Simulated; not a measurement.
Given:

```
CELL_PARAMETERS angstrom
      3.13984     0.00000     0.00000
      0.00000     6.27970     0.00000
      0.00000     0.00000     4.43575
ATOMIC_POSITIONS crystal
  N  0.50000 0.74307 0.75598
  N  0.00000 0.50000 0.25286
  N  0.50000 0.25693 0.75598
  N  0.00000 0.00000 0.23518
  Al 0.00000 0.74692 0.99999
  Al 0.50000 0.50000 0.49972
  Al 0.00000 0.25308 0.99999
  Ga 0.50000 0.00000 0.50028
```

No spin polarisation.

Calculations: unnamed code, PBE, PAW, cutoff 420 eV, spin-orbit coupling left out. k-mesh 11×6×8 (Γ-centred); smearing 0.05 eV (Fermi–Dirac).

### Question
Predict the band gap and electron mass.

### Answer
The band gap comes out as 3.15 eV and the electron mass is 0.28 mₑ along a, 0.24 mₑ along b, 0.37 mₑ along c (at Γ).

These are small ordered cells, not random alloys; other orderings at the same x differ. Masses are band curvatures over ±0.01 Å⁻¹ around the edge. Stability against distortions was not tested. The cell was made from AlN by this change: x(Ga) = 0.25, 8 atoms, Pmm2.
